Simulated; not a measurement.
## A constructed model of the (000-1) surface of wurtzite AlN, N-terminated, 2x2 N adatom at T4 (bottom of the slab: 3 H on 4 bottom sites)

Calculation: HSE06, at the PBE geometry (plane waves to 420 eV, PAW).

Set-up: 44 atoms, 14.7 Å thick at the start with caps and adatoms; mesh 3x3x1; 0.025 eV smearing; dipole correction on; single point; on the structure that PBE left under its start's symmetry; no spin, no spin-orbit, no U. In PBE it is, or lies within 0.01 eV a 1x1 cell of, the lowest of the 2 structures of its composition computed so far; subsurface sites and larger cells were not tried.

| Item | Result |
|---|---|
| gap of the slab on its k-mesh | 1.31 eV |
| highest filled level below the top vacuum level | 5.43 eV |
| cost | very roughly 40 core-minutes |
